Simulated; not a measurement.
Consider the energy to part H2S (P6₃cm) into free H2S molecules, per molecule. Reaction: H2S (P6₃cm) → H2S (gas).

H2S (P6₃cm), 36 atoms in the cell; this is a structure built by hand that this text hasn't matched to a measured one, k-point mesh 3×4×4 on the run's own vectors.
```yaml
crystal:
  lattice:
    - [0.00000, 0.00000, 9.77701]
    - [10.49174, 0.00000, 0.00000]
    - [-5.24587, 9.08611, 0.00000]
  atoms:
    - { symbol: H, position: [0.68800, 0.29763, 0.29763] }
    - { symbol: H, position: [0.18800, 0.00000, 0.29763] }
    - { symbol: H, position: [0.68800, 0.70237, 0.00000] }
    - { symbol: H, position: [0.18800, 0.70237, 0.70237] }
    - { symbol: H, position: [0.68800, 0.00000, 0.70237] }
    - { symbol: H, position: [0.18800, 0.29763, 0.00000] }
    - { symbol: H, position: [0.51664, 0.39484, 0.39484] }
    - { symbol: H, position: [0.01664, 0.00000, 0.39484] }
    - { symbol: H, position: [0.51664, 0.60516, 0.00000] }
    - { symbol: H, position: [0.01664, 0.60516, 0.60516] }
    - { symbol: H, position: [0.51664, 0.00000, 0.60516] }
    - { symbol: H, position: [0.01664, 0.39484, 0.00000] }
    - { symbol: H, position: [0.47689, 0.74096, 0.63351] }
    - { symbol: H, position: [0.97689, 0.10745, 0.74096] }
    - { symbol: H, position: [0.47689, 0.36649, 0.10745] }
    - { symbol: H, position: [0.97689, 0.25904, 0.36649] }
    - { symbol: H, position: [0.47689, 0.89255, 0.25904] }
    - { symbol: H, position: [0.97689, 0.63351, 0.89255] }
    - { symbol: H, position: [0.47689, 0.63351, 0.74096] }
    - { symbol: H, position: [0.97689, 0.74096, 0.10745] }
    - { symbol: H, position: [0.47689, 0.10745, 0.36649] }
    - { symbol: H, position: [0.97689, 0.36649, 0.25904] }
    - { symbol: H, position: [0.47689, 0.25904, 0.89255] }
    - { symbol: H, position: [0.97689, 0.89255, 0.63351] }
    - { symbol: S, position: [0.55139, 0.26878, 0.26878] }
    - { symbol: S, position: [0.05139, 0.00000, 0.26878] }
    - { symbol: S, position: [0.55139, 0.73122, 0.00000] }
    - { symbol: S, position: [0.05139, 0.73122, 0.73122] }
    - { symbol: S, position: [0.55139, 0.00000, 0.73122] }
    - { symbol: S, position: [0.05139, 0.26878, 0.00000] }
    - { symbol: S, position: [0.41954, 0.61326, 0.61326] }
    - { symbol: S, position: [0.91954, 0.00000, 0.61326] }
    - { symbol: S, position: [0.41954, 0.38674, 0.00000] }
    - { symbol: S, position: [0.91954, 0.38674, 0.38674] }
    - { symbol: S, position: [0.41954, 0.00000, 0.38674] }
    - { symbol: S, position: [0.91954, 0.61326, 0.00000] }
```

An isolated H2S molecule (singlet) in a box of 11 × 13 × 13 Å.

Computed with an electronic-structure code (plane waves, PAW), the program's default PAW set, cutoff 420 eV, 500 eV for r2SCAN. The structures are at rest with PBE+D3(BJ); other levels are single points on them. HSE06 runs on coarser k-point meshes, mended by the PBE difference between the two meshes. Neutral cells; Fermi-Dirac smearing of at most 0.05 eV in the solids, energies taken to zero width. The lattices are those relaxed with PBE+D3(BJ), so at other levels the solids can be strained, which adds to the spread. Larger cells are relaxed from a start prepared with the learned potential CHGNet, on a coarser mesh till forces fall under 0.03 eV/Å, which some starts already meet. A dispersion term (D3(BJ), or D4 for r2SCAN) was computed beside these levels and is taken off wherever the name lacks it. Static lattices, no vibrational contributions. The structures are the rest points that the relaxations reached, not proven lowest.

Question: Give the value at the level HSE06.

Answer: 0.13 eV, for H2S (P6₃cm) → H2S (gas).

Question: How does the value move with the functional?

Answer: 
| Method | value (eV) | less HSE06 |
|---|---|---|
| PBE | 0.16 | 0.03 |
| PBE+D3(BJ) | 0.28 | 0.15 |
| r2SCAN+D4 | 0.19 | 0.06 |

The levels span 0.15 eV, from HSE06 (0.13) to PBE+D3(BJ) (0.28).

The program is an electronic-structure code.
